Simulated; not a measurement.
**PtSe2: pressure series**

The parent structure is PtSe₂ in the CdI2 type structure (space group P-3m1, No. 164; layered).

PtSe₂ has the trigonal space group P-3m1 (No. 164), the CdI2 type structure, Pearson symbol hP3. Lattice parameters: a = b = 3.772 Å, c = 4.818 Å, α = β = 90.00°, γ = 120.00°. Pt on 1a is surrounded by 6 Se at 2.526 Å (octahedral). Se on 2d sees 3 Pt at 2.526 Å (trigonal pyramidal). (Neighbours: up to the widest gap in distance over summed covalent radii, below 1.35, at either atom; cation-cation and far metal-metal contacts left out.)

Cell and atoms are relaxed at each pressure.

Computed with PBE-D3(BJ), PAW, 420 eV (scalar-relativistic without spin-orbit coupling).

Notes on the quantities. enthalpy: H = E + PV relative to the base's energy.

```tsv
variant	lattice parameter a	enthalpy
base	3.772 Å	–
pressure −2 GPa	3.782 Å	-0.25 eV/atom
pressure −1 GPa	3.778 Å	-0.12 eV/atom
pressure 0.3 GPa	3.771 Å	+0.04 eV/atom
pressure 0.7 GPa	3.768 Å	+0.09 eV/atom
pressure 1.5 GPa	3.763 Å	+0.18 eV/atom
pressure 3 GPa	3.754 Å	+0.36 eV/atom
pressure 5 GPa	3.742 Å	+0.60 eV/atom
pressure 7.5 GPa	3.728 Å	+0.88 eV/atom
pressure 10 GPa	3.715 Å	+1.16 eV/atom
```

Load acts through the strain it causes; cell and atoms are relaxed under it. No phonon test of stability was made. Competing high-pressure phases were not computed. All final runs are without spin polarisation. Bulk PtSe2 is a semimetal, and the base's bands overlap here too.
